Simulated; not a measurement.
fcc Al: the defect Mn on the Al site (Mn_Al)

Calculation: PBE, PAW (plane waves to 420 eV). Cell and caveats: 108-site cell; 4×4×4 shifted k-points; start: the Al site; no Hubbard U; energies good to tenths of an eV; the relaxation kept the symmetry of the starting site.

Neighbours after relaxation, in Å: of the Mn atom: Al 2.77, Al 2.77, Al 2.77, Al 2.77, Al 2.77, Al 2.77, Al 2.77, Al 2.77 (the shell may go on).

Formation energies E_f are those of the neutral cell. Chemical conditions: impurity bounded by its compound with the host (Δμ(Al) = 0.00 eV, Δμ(Mn) = -1.24 eV, bounded by MnAl12 (Im-3); only phases computed here count, gases as isolated molecules at 0 K). Reference phases: Al: fcc Al, Mn: fcc-type Mn, layered antiferromagnet.

| charge | moment (μB) | largest move off a lattice site (Å) | E_f, impurity bounded by its compound with the host (eV) |
|---|---|---|---|
| 0 | 1.6 | 0.09 | 0.69 |

The host is a metal, so a fractional moment is normal and the defect has no charge transition levels. Only one starting moment was tried, so a lower magnetic state isn't ruled out.

Starting moments that weren't kept: charge 0 began with 4 μB and ended with 1.6.

All states together cost roughly 30 core-minutes.
